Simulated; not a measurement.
System: rutile NiF₂. Method: PBEsol (PAW).

Settings: plane-wave cutoff 520 eV, 8×8×12 k mesh (along the axes of the cell as run), Fermi–Dirac smearing 0.01 eV, spin-polarised with parallel moments, scalar-relativistic PAW data made under PBE.

The cell is scaled about its equilibrium volume:

Shape and atoms are relaxed at each volume.

```csv
V (Å³/atom),P (GPa),direct gap at Γ (eV),c (Å),a (Å)
10.509,5.54,0.494,3.050,4.547
10.728,2.61,0.488,3.061,4.585
10.947,0.00,0.483,3.073,4.623
11.165,-2.30,0.477,3.084,4.661
11.384,-4.34,0.471,3.094,4.699
```

A straight line through the gaps at Γ against ln V gives a volume deformation potential dE_g(Γ)/d ln V of -0.3 eV: the gap at Γ widens under compression.

Note: the magnetic order was assumed, not searched for or taken from measurement; without U or exact exchange, gaps and moments of open d shells tend to come out too small.

The program is an electronic-structure code.
